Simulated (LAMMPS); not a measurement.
Size series of Si (diamond structure), shape film, axis or normal [111]: energies at 0 K of the shapes as cut and relaxed, without annealing.

Level of theory: classical MD, pair style tersoff, file SiC_Erhart-Albe.tersoff, run in LAMMPS.

```csv
atoms,energy above bulk
384,0.261 eV/atom
768,0.132 eV/atom
1152,0.088 eV/atom
```
